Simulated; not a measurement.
## CH3 on the 1x1 (110) surface of bcc W, one in a 2x2 cell, started at the site 'top W'

Computed with PBE (plane waves to 420 eV, PAW).

Set-up: 20 atoms, 6.6 Å thick at the start under the adsorbate (thin: gaps and levels are the slab's own); mesh 6x6x1; 0.1 eV smearing; dipole correction on; 8 atoms held, the rest relaxed; no symmetry held; spin-polarised, no spin-orbit, no U, no dispersion correction. The starting moment vanished. At the end it is bonded to 3 W. In PBE it is, or lies within 0.03 eV of, the lowest of the starts that converged.

```json
{
  "adsorption energy against CH4(g) − ½ H2(g)": "-0.010 eV",
  "work_function_of_the_top_face": "3.70 eV",
  "change_of_the_work_function": "-1.12 eV",
  "change_of_the_step_from_the_bottom_to_the_top_vacuum_level_against_the_clean_slab": "-1.11 eV",
  "energy_released_by_relaxation": "1.00 eV",
  "height of the binding atom over the mean of the host atoms within 0.3 Å of the top one": "1.712 Å",
  "magnetic_moment_of_the_cell": "0.00 μB",
  "nearest_host_atoms_of_the_binding_atom": "W at 2.28 Å, W at 2.45 Å, W at 2.45 Å",
  "largest_move_of_a_host_atom": "0.05 Å",
  "note": "in the relaxation the adsorbate left its starting site by 1.5 Å",
  "cost": "about 3.0 core-hours (a rough figure)"
}
```

A negative adsorption energy means that the adsorbate is more stable on the surface than in its reference.
